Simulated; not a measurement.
Start from KNbO$_{3}$ in the cubic perovskite structure (space group Pm-3m, No. 221; a = 4.026 Å).

All numbers come from PBE (PAW, scalar-relativistic without spin-orbit coupling).

Base values:

- Shortest interatomic distance: 2.013 Å
- Band gap: 1.53 eV

The change: a hydrostatic pressure of 50 GPa.

Question: How does this affect the shortest interatomic distance and band gap?

Answer: The shortest interatomic distance decreases by 0.122 Å, from 2.013 Å to 1.891 Å; the band gap grows by 0.36 eV (1.53 eV → 1.89 eV).

Load acts through the strain it causes; cell and atoms are relaxed under it. Stability against distortions was not tested. No other phases were tried under pressure. Many cubic perovskites are stable only at high temperature; tilts and polar distortions were not tested. This is not the structure that KNbO3 has at room temperature and ambient pressure.
